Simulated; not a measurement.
The parent structure is GaSe (space group P6_3/mmc, No. 194; a = 3.769 Å, c = 15.961 Å; layered, stacked along the Cartesian z axis).

Method: plane-wave PAW DFT at the PBE-D3(BJ) level (unnamed code 420 eV), scalar-relativistic without spin-orbit coupling.

Carriers are added at fixed cell with a uniform background; the Fermi–Dirac width is that of 300 K.

One change was made to it. Results:

The gap character is still direct at Γ; the Fermi level relative to the doped band's edge (positive inside the band; to 0.05 eV) comes out as +0.65 eV; the largest internal atomic displacement is 0.038 Å; the gap between the host's bands is still 0.87 eV.

### Question
Which change produced these results?
A) holes 1.0×10^22 cm⁻³
B) electrons 3.0×10^21 cm⁻³
C) holes 3.0×10^21 cm⁻³

### Answer
B, electrons 3.0×10^21 cm⁻³. For comparison, the Fermi level from band edge in the other runs: holes 3.0×10^21 cm⁻³ gives +0.85 eV; holes 1.0×10^22 cm⁻³ gives +1.40 eV.

Carriers are added with a uniform compensating background; total energy and stress of such cells depend on the potential's zero and are not compared; many-body gap narrowing is missing at this level. No phonon test of stability was made.
